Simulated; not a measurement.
Starting structure for Li on the (0001) surface of wurtzite GaN (2x2 with 3 H on 4 top atoms; a constructed slab, bottom: 3 H on 4 bottom sites), one in a cell of 36 Å², started at the site 'top H #2'.

Host crystal: wurtzite GaN, with a band gap (PBE, scalar-relativistic without spin-orbit coupling).

```xyz
47
Lattice="6.4370 0.0000 0.0000 -3.2185 5.5746 0.0000 0.0000 0.0000 33.0000" Properties=species:S:1:pos:R:3 pbc="T T T"
N      1.6121     0.9274    10.7319
N      4.8248     0.9274    10.7315
N      0.0000     3.7197    10.7315
N      3.2184     3.7164    10.6575
Ga    -0.0001     1.8583    11.3569
Ga     3.2186     1.9411    11.3198
Ga    -1.6810     4.6039    11.3198
Ga     1.6809     4.6041    11.3201
N      0.0000     1.8582    13.3003
N      3.2185     1.8582    13.3003
N     -1.6092     4.6455    13.3003
N      1.6092     4.6455    13.3003
Ga     1.6092     0.9291    13.9466
Ga     4.8277     0.9291    13.9466
Ga     0.0000     3.7164    13.9466
Ga     3.2185     3.7164    13.9466
N      1.6071     0.9303    15.9103
N      4.8298     0.9281    15.9158
N      0.0018     3.7151    15.9158
N      3.2166     3.7175    15.9177
Ga     0.0022     1.8569    16.5711
Ga     3.2163     1.8573    16.5655
Ga    -1.6096     4.6478    16.5655
Ga     1.6095     4.6453    16.5782
N      0.0044     1.8557    18.5322
N      3.2140     1.8552    18.5289
N     -1.6089     4.6508    18.5289
N      1.6088     4.6457    18.5627
Ga     1.6097     0.9288    19.2310
Ga     4.8272     0.9582    19.1848
Ga    -0.0255     3.7023    19.1848
Ga     3.2438     3.7017    19.1831
N      1.6095     0.9289    21.1650
N      4.8277     0.9530    21.1682
N     -0.0208     3.7044    21.1682
N      3.2395     3.7042    21.1669
Ga     0.0237     1.8445    21.9307
Ga     3.1950     1.8447    21.9308
Ga    -1.6093     4.6725    21.9308
Ga     1.6095     4.6453    21.4380
H      1.5967     0.9364     9.7060
H      4.8403     0.9363     9.7056
H      0.0000     3.7019     9.7056
H     -0.0053     1.8613    23.4909
H      3.2239     1.8625    23.4909
H     -1.6103     4.6386    23.4909
Li     3.2239     1.8625    25.1109
```

Level of theory: PBE (plane waves to 420 eV, PAW).

Slab: 47 atoms, 13.8 Å thick at the start with caps and adatoms under the adsorbate (thin: gaps and levels are the slab's own); k 4x4x1, smearing 0.01 eV, dipole-corrected; 23 atoms held, the rest relaxed; no symmetry held; spin-polarised, no spin-orbit, no U, no dispersion correction. Held atoms (counted from 1): 1, 2, 3, 4, 5, 6, 7, 8, 9, 10, 11, 12, 13, 14, 15, 16, 17, 18, 19, 20, 41, 42, 43.

### Question
Which atoms move most when this structure relaxes, how far, and what energy is gained?

### Answer
the energy falls by 1.46 eV. The run ends with a moment of 1.0 μB a cell. At the end it is bonded to 3 Ga + 3 H. In PBE it is, or lies within 0.03 eV of, the lowest of the starts that converged. Moves over a fifth of the largest (Å, atoms counted from 1):

| atom | Δx | Δy | Δz |
|---|---|---|---|
| Li47 | 1.59 | 0.92 | -1.15 |
| Ga40 | -0.01 | 0.00 | 0.45 |

Path of the relaxation:

```tsv
step	E − E_final (eV)
1	1.464
3	1.209
5	1.134
7	1.046
10	0.633
12	0.261
14	0.047
16	0.000
```
